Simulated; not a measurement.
(Ga,In)P: GaIn3P4

A 32-atom cell of (Ga,In)P started in the zinc blende structure, site fractions Ga 0.250, In 0.750, short-range order -0.06 in the first shell of the mixed sites (0 is random, a negative value favours unlike neighbours), space group P1 at the end.

The mixing enthalpy is taken against the end members in the zinc blende type, relaxed in the same cell and mesh.

These are PBE (plane waves to 420 eV, PAW) values and carry that method's errors. No spin–orbit coupling; PBE gaps are too small against experiment. Its k-point mesh 3×3×3, Fermi–Dirac width 0.01 eV.

volume per atom: 24.95 Å³
In–P bonds: 2.571 Å on average, from 2.549 to 2.601 (48)
Ga–P bonds: 2.419 Å on average, from 2.389 to 2.448 (16)
mixing enthalpy per site of the mixed sublattice: 27 meV
departure of the mean lattice parameter from Vegard's line: under 0.15 %, inside the noise of the relaxations
PBE gap over the mesh and listed points off it: 0.61 eV

```xyz
32
Lattice="-5.8455 5.8447 5.8421 5.8447 -5.8462 5.8428 5.8454 5.8461 -5.8436" Properties=species:S:1:pos:R:3 pbc="T T T"
In     5.8267     2.8998    -2.9209
In     5.8201     0.0284    -0.0515
In     5.8687    -2.9993     2.9686
In     2.9582     5.8205    -2.9240
Ga     0.0235     0.0258    -0.0649
Ga     2.8754     2.8979    -0.0103
In     2.8969     0.0260     2.8656
In     5.8190     2.9923     2.9197
In     2.9467    -2.9479     5.8468
In     0.0231     5.8194     0.0626
In     0.0183     2.9518     2.8719
Ga     2.9426     5.8031     2.9178
In    -0.0264    -0.0306     5.8964
In     2.9581     2.9478     5.8394
Ga    -2.9585     5.8846     2.9763
In    -2.9438     2.9462     5.8462
P      1.4580    -1.4660     4.3835
P      7.2855     1.4649     1.4783
P      1.5248     4.3067    -1.3887
P     -1.4336     1.4834     4.3863
P      1.4276     1.4723     1.2888
P      4.2064     4.3496     1.4432
P      4.4118     1.4451     4.3811
P     -4.3906     4.5263     4.3790
P     -1.5701     4.4745     1.5646
P      1.5533     7.2367     1.5590
P      1.5292     4.4501     4.3071
P      4.3737    -4.5483     4.3747
P      1.5466     1.3946     7.3604
P      4.5133     4.4697    -4.4774
P      4.2240     1.4921    -1.4596
P      4.4270    -1.4819     1.4758
```
